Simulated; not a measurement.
A computed series for MoS2: response to strain

Take MoS2 in the 3R-MoS2 type structure (space group R3m, No. 160; layered, stacked along the Cartesian z axis) as the base.

```
CELL_PARAMETERS angstrom
      1.57661     0.91026     5.99789
     -1.57661     0.91026     5.99789
      0.00000    -1.82051     5.99789
ATOMIC_POSITIONS crystal
  Mo 0.00002 0.00002 0.00002
  S  0.75353 0.75353 0.75353
  S  0.57975 0.57975 0.57975
```

Cartesian axes are those of the cell as printed.

Strains are applied to the cell and any free atomic positions relax; under biaxial strain the out-of-plane vector relaxes too; under stress the whole cell relaxes.

Method: plane-wave PAW DFT at the PBE-D3(BJ) level (unnamed code 420 eV), scalar-relativistic without spin-orbit coupling, earlier PAW set.

```json
[
 {"change": "base", "band gap": "0.77 eV", "hole mass": "1.0 mₑ along k, 0.59 mₑ across (at T)", "volume per atom": "17.22 Å³"},
 {"change": "biaxial strain −4.68 %, plane normal [001], relaxed out of plane", "band gap": "0.97 eV", "hole mass": "0.74 mₑ along k, 1.3 mₑ across (at T)", "volume per atom": "16.05 Å³"},
 {"change": "biaxial strain −3.39 %, plane normal [001], relaxed out of plane", "band gap": "0.90 eV", "hole mass": "0.79 mₑ along k, 1.0 mₑ across (at T)", "volume per atom": "16.37 Å³"},
 {"change": "biaxial strain −3.27 %, plane normal [001], relaxed out of plane", "band gap": "0.89 eV", "hole mass": "0.80 mₑ along k, 0.98 mₑ across (at T)", "volume per atom": "16.40 Å³"},
 {"change": "isotropic strain −4.11 %", "band gap": "0.44 eV", "hole mass": "1.0 mₑ along k, 0.55 mₑ across (at T)", "volume per atom": "15.18 Å³"},
 {"change": "isotropic strain +4.45 %", "band gap": "0.40 eV", "hole mass": "1.2 mₑ along k, 0.58 mₑ across (at T)", "volume per atom": "19.62 Å³"},
 {"change": "uniaxial strain ε_yy = +5.69 %", "band gap": "0.51 eV", "hole mass": "0.64 mₑ along x, 0.39 mₑ along y, 1.3 mₑ along z (at T)", "volume per atom": "18.19 Å³"},
 {"change": "uniaxial strain ε_zz = −0.23 %", "band gap": "0.76 eV", "hole mass": "1.0 mₑ along k, 0.58 mₑ across (at T)", "volume per atom": "17.18 Å³"},
 {"change": "uniaxial strain ε_zz = −0.20 %", "band gap": "0.76 eV", "hole mass": "1.0 mₑ along k, 0.58 mₑ across (at T)", "volume per atom": "17.18 Å³"},
 {"change": "uniaxial stress, 3 GPa tension along x", "band gap": "0.76 eV", "hole mass": "0.51 mₑ along x, 0.60 mₑ along y, 1.1 mₑ along z (at T)", "volume per atom": "17.35 Å³"}
]
```

Masses are band curvatures over ±0.01 Å⁻¹ around the edge. Along k means along the line from Γ to the band edge. Beyond what the load breaks, stability against distortions was not tested.
